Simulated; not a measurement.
The parent structure is BaTe in the rock salt structure (space group Fm-3m, No. 225; a = 6.941 Å). Axes: x, y, z lie along the cube axes.

All numbers come from PBEsol (PAW, scalar-relativistic without spin-orbit coupling).

Modification: uniaxial strain ε_zz = −2.50 %, all other strain components held at zero, atoms relaxed at fixed cell.

Question: Predict the stress tensor and what it implies for the stiffness.

Answer: Stress of the strained cell less that of the base (GPa, compression positive):
```
   0.23    0.00    0.00
   0.00    0.23    0.00
   0.00    0.00    2.32
```

Then −Δσ_ii/ε with ε = -0.0250 gives secant stiffness values (nonlinear terms included at this strain): C33 ≈ 93 GPa.

As a check, the harmonic strain energy −½ V₀ Δσ:ε is 7.6 meV/atom; the computed energy rise is 7.1 meV/atom.

Whether these cells are dynamically stable was not tested.
